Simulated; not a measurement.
Subject: the energy change from cell B to cell A (N taken out). Reaction: cell B → cell A + 1/2 N2 (gas). Negative: the products are lower in energy.

Cell A: the grain-boundary cell B with one N taken from a layer next to a boundary, composition Ti40N39, 4.84 g/cm³, with a, b and their angle held at those of TiN (rock salt, Fm-3m); metallic (partly filled levels) with PBE; spin state with PBE: no moments, k-point mesh 5×3×1.
```xyz
79
Lattice="4.2470 0.0000 0.0000 0.0000 9.4966 -0.0316 0.0000 -0.0691 20.9159" Properties=species:S:1:pos:R:3 pbc="T T T"
Ti     4.2470     8.8859     0.8049
Ti     0.0000     5.3335     2.5627
Ti     0.0000     1.4206     4.5980
Ti     4.2470     7.1419     6.4169
Ti     0.0000     3.3006     8.2187
N      0.0000     4.2292     0.7820
N      0.0000     0.4982     2.6455
N      0.0000     6.2078     4.5184
N      4.2470     2.3942     6.4614
N      0.0000     8.1016     8.3660
Ti     2.1235     7.2011     1.8438
Ti     2.1235     3.3722     3.6367
Ti     2.1235     9.0941     5.4853
Ti     2.1235     5.1781     7.4787
Ti     2.1235     1.6264     9.1907
N      2.1235     2.4010     1.6951
N      2.1235     8.1173     3.6016
N      2.1235     4.3056     5.5325
N      2.1235     0.5267     7.4574
N      2.1235     6.2735     9.2583
Ti     2.1235     4.1411     0.8145
Ti     2.1235     0.5876     2.5835
Ti     2.1235     6.1728     4.5834
Ti     2.1235     2.3985     6.4111
Ti     2.1235     8.0519     8.2177
N      2.1235     8.9750     0.7738
N      2.1235     5.2484     2.6225
N      2.1235     1.4546     4.5298
N      2.1235     7.1471     6.4514
N      2.1235     3.3559     8.3579
Ti     0.0000     2.4557     1.8580
Ti     0.0000     8.1149     3.6221
Ti     4.2470     4.3412     5.4701
Ti     4.2470     0.4183     7.5125
Ti     0.0000     6.3411     9.2252
N      0.0000     7.1488     1.6834
N      0.0000     3.3702     3.6087
N      0.0000     9.0517     5.5225
N      4.2470     5.2580     7.4216
N      0.0000     1.5340     9.3295
Ti     2.1235     6.2323    11.2512
Ti     2.1235     0.2301    13.1427
Ti     2.1235     4.1905    15.0516
Ti     2.1235     7.9898    16.8645
Ti     2.1235     2.3469    18.6681
N      2.1235     5.0929    13.0721
N      2.1235     8.9087    14.9715
N      2.1235     3.2473    16.9186
N      2.1235     7.0414    18.8176
Ti     4.2470     7.9054    12.3017
Ti     4.2470     2.2264    14.0729
Ti     4.2470     6.0479    15.9353
Ti     4.2470     0.4685    17.9699
Ti     4.2470     4.0460    19.6945
N      4.2470     3.1954    12.1500
N      0.0000     6.9970    14.0580
N      0.0000     1.3234    16.0018
N      4.2470     5.1268    17.8785
N      0.0000     8.8741    19.7160
Ti     4.2470     1.4662    11.2879
Ti     4.2470     5.0273    13.0054
Ti     4.2470     8.9598    15.0245
Ti     0.0000     3.2384    16.8738
Ti     4.2470     7.0872    18.6695
N      0.0000     6.1265    11.2243
N      0.0000     0.3654    13.0632
N      0.0000     4.1633    14.9701
N      0.0000     7.9855    16.9073
N      0.0000     2.2921    18.8308
Ti     2.1235     3.1896    12.3185
Ti     2.1235     6.9518    14.0669
Ti     2.1235     1.3080    15.9345
Ti     2.1235     5.2213    17.9432
Ti     2.1235     8.7897    19.6875
N      2.1235     7.9617    12.1368
N      2.1235     2.2603    14.0693
N      2.1235     6.0691    15.9878
N      2.1235     0.3828    17.8983
N      2.1235     4.1207    19.7309
```

Cell B: a cell of two mirror-related rock-salt grains joined by tilt grain boundaries parallel to a and b, composition Ti40N40, 4.87 g/cm³, with a, b and their angle held at those of TiN (rock salt, Fm-3m); metallic (partly filled levels) with PBE; spin state with PBE: run without spin, k-point mesh 5×3×1.
```
CELL_PARAMETERS angstrom
      4.24703     0.00000     0.00000
      0.00000     9.49665     0.00000
      0.00000     0.00000    20.92232
ATOMIC_POSITIONS crystal
  Ti 0.00000 0.93393 0.03968
  Ti 0.00000 0.55906 0.12320
  Ti 0.00000 0.14691 0.22035
  Ti 0.00000 0.74813 0.30772
  Ti 0.00000 0.34380 0.39287
  N  0.00000 0.44375 0.03824
  N  0.00000 0.05003 0.12632
  N  0.00000 0.65028 0.21679
  N  0.00000 0.24834 0.30917
  N  0.00000 0.84973 0.40087
  Ti 0.50000 0.75609 0.08935
  Ti 0.50000 0.35201 0.17455
  Ti 0.50000 0.95335 0.26194
  Ti 0.50000 0.54081 0.35904
  Ti 0.50000 0.16624 0.44258
  N  0.50000 0.25048 0.08141
  N  0.50000 0.85173 0.17305
  N  0.50000 0.44983 0.26548
  N  0.50000 0.05005 0.35595
  N  0.50000 0.65651 0.44402
  Ti 0.50000 0.43393 0.03968
  Ti 0.50000 0.05906 0.12320
  Ti 0.50000 0.64691 0.22035
  Ti 0.50000 0.24813 0.30772
  Ti 0.50000 0.84380 0.39287
  N  0.50000 0.94375 0.03824
  N  0.50000 0.55003 0.12632
  N  0.50000 0.15028 0.21679
  N  0.50000 0.74834 0.30917
  N  0.50000 0.34973 0.40087
  Ti 0.00000 0.25609 0.08935
  Ti 0.00000 0.85201 0.17455
  Ti 0.00000 0.45335 0.26194
  Ti 0.00000 0.04081 0.35904
  Ti 0.00000 0.66624 0.44258
  N  0.00000 0.75048 0.08141
  N  0.00000 0.35173 0.17305
  N  0.00000 0.94983 0.26548
  N  0.00000 0.55005 0.35595
  N  0.00000 0.15651 0.44402
  Ti 0.50000 0.66607 0.53968
  Ti 0.50000 0.04094 0.62320
  Ti 0.50000 0.45309 0.72035
  Ti 0.50000 0.85187 0.80772
  Ti 0.50000 0.25620 0.89287
  N  0.50000 0.15625 0.53824
  N  0.50000 0.54997 0.62632
  N  0.50000 0.94972 0.71679
  N  0.50000 0.35166 0.80917
  N  0.50000 0.75027 0.90087
  Ti 0.00000 0.84391 0.58935
  Ti 0.00000 0.24799 0.67455
  Ti 0.00000 0.64665 0.76194
  Ti 0.00000 0.05919 0.85904
  Ti 0.00000 0.43376 0.94258
  N  0.00000 0.34952 0.58141
  N  0.00000 0.74827 0.67305
  N  0.00000 0.15017 0.76548
  N  0.00000 0.54995 0.85595
  N  0.00000 0.94349 0.94402
  Ti 0.00000 0.16607 0.53968
  Ti 0.00000 0.54094 0.62320
  Ti 0.00000 0.95309 0.72035
  Ti 0.00000 0.35187 0.80772
  Ti 0.00000 0.75620 0.89287
  N  0.00000 0.65625 0.53824
  N  0.00000 0.04997 0.62632
  N  0.00000 0.44972 0.71679
  N  0.00000 0.85166 0.80917
  N  0.00000 0.25027 0.90087
  Ti 0.50000 0.34391 0.58935
  Ti 0.50000 0.74799 0.67455
  Ti 0.50000 0.14665 0.76194
  Ti 0.50000 0.55919 0.85904
  Ti 0.50000 0.93376 0.94258
  N  0.50000 0.84952 0.58141
  N  0.50000 0.24827 0.67305
  N  0.50000 0.65017 0.76548
  N  0.50000 0.04995 0.85595
  N  0.50000 0.44349 0.94402
```

Reference: an isolated N2 molecule (singlet) in a box of 11 × 11 × 13 Å.

Plane-wave PAW calculations with the program, its default PAW set, cutoff 420 eV, 500 eV for r2SCAN. The structures are at rest with PBE, within the held lattices; other levels are single points on them. Neutral cells; Fermi-Dirac smearing of at most 0.05 eV in the solids, energies taken to zero width. The lattices are those relaxed with PBE or held as stated, so at other levels the solids can be strained, which adds to the spread. Larger cells are relaxed from a start prepared with the learned potential CHGNet, on a coarser mesh till forces fall under 0.03 eV/Å, which some starts already meet. A dispersion term (D3(BJ), or D4 for r2SCAN) was computed beside these levels and is taken off wherever the name lacks it. The PAW files were made for PBE and serve at the other functionals too. Space groups of crystals are read within 0.01 Å. No zero-point or thermal terms. The structures are the rest points that the relaxations reached, not proven lowest. No correction for cell size. Cell A has symmetry Pm within 0.02 Å and got no random move, so less symmetric positions, which may lie lower, weren't tried. Cell B has symmetry Cmce within 0.02 Å and got no random move, so less symmetric positions, which may lie lower, weren't tried.

Task: What value does r2SCAN give?

Result: 3.82 eV, for cell B → cell A + 1/2 N2 (gas).

Task: List the value at the remaining levels and say how far they part.

Result: 
```csv
Level,value (eV),less r2SCAN
PBE,3.29,-0.53
```

The levels shown span 0.53 eV, from PBE (3.29) to r2SCAN (3.82).
